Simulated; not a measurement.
# Migration barriers: H vacancy in KMgH3 (Pm-3m), charge state +1

System: H vacancy in KMgH3 (Pm-3m) (charge state +1). Computed with PBE, PAW (plane waves to 420 eV).

Settings: 135 host sites, the relaxed PBE lattice, the Γ point alone, smearing 0.01 eV, spin-restricted, no image-charge correction. Static, classical nuclei. The charge state is imposed; whether it is stable for some Fermi level was not computed. Forms of the defect that were not tried may lie lower.

Barriers: single points on a 2×2×2 k-point mesh shifted by half a step at the bands' geometries.

| Route | Start site over the lowest site run (eV) | Hop (Å) | Forward barrier (eV) | Backward barrier (eV) | Neighbours at the start | Neighbours at the saddle | Saddle order | Forward, on the band's own sampling (eV) |
|---|---|---|---|---|---|---|---|---|
| a nearby H atom hops onto the vacant site | 0.00 | 2.60 | 0.31 | 0.31 | Mg at 1.97, Mg at 2.09 Å | Mg at 1.80 Å | not checked, on a symmetry element | 0.30 |

Paths come from climbing-image nudged elastic band runs.  A band can be held on a symmetry element, so unchecked saddle points there may be too high.
